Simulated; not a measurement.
**Effective masses and thermopower of TlBr under load (space group R-3m)**

```yaml
crystal:
  lattice:
    - [0.45763, 3.53151, 3.53151]
    - [3.53151, 0.45763, 3.53151]
    - [3.53151, 3.53151, 0.45763]
  atoms:
    - { symbol: Tl, position: [0.00000, 0.00000, 0.00000] }
    - { symbol: Br, position: [0.50000, 0.50000, 0.50000] }
```

The numbers are results of PBEsol with spin-orbit coupling, rigid bands (plane waves, PAW), not measurements. Condition of this run: uniaxial stress along [111] of -2 GPa (compression positive) (the target of the relaxation). Geometry: cell and atoms relaxed with PBEsol, then loaded as said. The cell is rocksalt-type TlBr stretched along [111], not the CsCl-type phase that is stable at ambient conditions.

The band gap is 1.02 eV and the electron conductivity mass (300 K, dilute) is 0.30 mₑ. The hole conductivity mass (300 K, dilute) is 0.38 mₑ and the effective density of states N_c (300 K) is 1.3e19 cm⁻³. The effective density of states N_v (300 K) is 6.2e18 cm⁻³ and the density-of-states mass, electrons is 0.65 mₑ. The density-of-states mass, holes comes out as 0.39 mₑ and the Seebeck coefficient, n-type 1e19 cm⁻³, 300 K is -243 μV/K. The best n-type power factor at 300 K for τ = 10 fs (along x, y or z, which are equivalent here; densities from 1e16 to 1e21 cm⁻³ tried, whether or not they can be reached) is 7.0 μW/(cm·K²) at 3e19 cm⁻³ and the Seebeck coefficient, p-type 1e19 cm⁻³, 300 K comes out as 183 μV/K.

Rigid bands; masses and Seebeck coefficients take one relaxation time τ for all states and one kind of carrier; polarons and phonon drag are left out.
